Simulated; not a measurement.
System: RhS₂ (Pa-3, No. 205, 12 atoms in the cell; start COD 5910087). Method: LDA (plane waves, PAW).

Run with plane-wave cutoff 520 eV, 10×10×10 k mesh, Fermi–Dirac smearing 0.05 eV, no spin polarisation, scalar-relativistic PAW data made under PBE.

Cell (relaxed at this level):

```
CELL_PARAMETERS angstrom
      5.62644     0.00000     0.00000
      0.00000     5.62644     0.00000
      0.00000     0.00000     5.62644
ATOMIC_POSITIONS crystal
  Rh 0.00000 0.50000 0.50000
  Rh 0.50000 0.50000 0.00000
  Rh 0.50000 0.00000 0.50000
  Rh 0.00000 0.00000 0.00000
  S  0.38293 0.11707 0.88293
  S  0.61707 0.88293 0.11707
  S  0.11707 0.88293 0.38293
  S  0.88293 0.11707 0.61707
  S  0.88293 0.38293 0.11707
  S  0.11707 0.61707 0.88293
  S  0.61707 0.61707 0.61707
  S  0.38293 0.38293 0.38293
```

Question: Predict the bulk modulus.

Answer: 
- bulk modulus = 167 GPa

Note: the run has no spin polarisation, so it can have missed a magnetic state; the bulk modulus is −V dP/dV from two relaxed cells at ±2 % in volume; the relaxation could not lower the start's symmetry, so the cell can be a saddle point above a distorted one.

Static lattice: no zero-point or thermal effects.

The relaxation of the cell above took about 7 core-minutes (a rough figure); the two cells at ±2 % in volume came on top.
